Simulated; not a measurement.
BN, pressure series

The parent structure is BN in the h-BN type structure (space group P6_3/mmc, No. 194; layered, stacked along the Cartesian z axis).

BN is taken in the hexagonal space group P6₃/mmc (No. 194), Pearson symbol hP4. Lattice parameters: a = b = 2.5064 Å, c = 6.6147 Å, α = β = 90.00°, γ = 120.00°. B on 2c is coordinated by 3 N at 1.447 Å (trigonal planar). N on 2d sees 3 B at 1.447 Å (trigonal planar). (Neighbours: up to the widest gap in distance over summed covalent radii, below 1.35, at either atom.)

Cell and atoms are relaxed at each pressure.

Computed with Kohn–Sham DFT with the PBE-D3(BJ) functional, run with PAW and 420 eV plane waves, no SOC.

| change | lattice parameter a | c/a ratio | band gap | smallest direct gap |
|---|---|---|---|---|
| base | 250.6 pm | 2.639 | 4.24 eV | 4.64 eV |
| pressure 1.8 GPa | 250.2 pm | 2.522 | 4.16 eV | 4.53 eV |
| pressure 9 GPa | 248.9 pm | 2.305 | 4.04 eV | 4.34 eV |
| pressure 18 GPa | 247.6 pm | 2.167 | 3.95 eV | 4.35 eV |
| pressure 30 GPa | 246.2 pm | 2.052 | 3.86 eV | 4.44 eV |
| pressure 45 GPa | 245.0 pm | 1.961 | 3.72 eV | 4.48 eV |
| pressure 60 GPa | 243.7 pm | 1.895 | 3.64 eV | 4.59 eV |

From pressure 18 GPa on, the axis ratios lie over 15 % from the base's, so the cell there is far from its starting form. Load acts through the strain it causes; cell and atoms are relaxed under it. Relaxations started from symmetric cells, and stability against distortions was not tested. No other phases were tried; the real material may already have changed phase under such loads.
